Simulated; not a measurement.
The structure below was relaxed with r2SCAN (plane waves to 500 eV, PAW, no SOC).

Space group Im-3m (No. 229); a = b = c = 3.3048 Å, α = β = γ = 90.00°

```
atom  site  symmetry       x       y       z
----  ----  --------  ------  ------  ------
Ta      2a      m-3m  0.0000  0.0000  0.0000
```

**Question.** Write out a cell with all atoms.

**Answer.** 
```
Ta
1.0
    3.30483     0.00000     0.00000
    0.00000     3.30483     0.00000
    0.00000     0.00000     3.30483
Ta
2
Direct
  0.00000   0.00000   0.00000
  0.50000   0.50000   0.50000
```
This is the conventional cell.

Stability against distortions was not tested. The final runs are not spin-polarised. The cell was made from W by this change: W → Ta.

The program is an electronic-structure code.
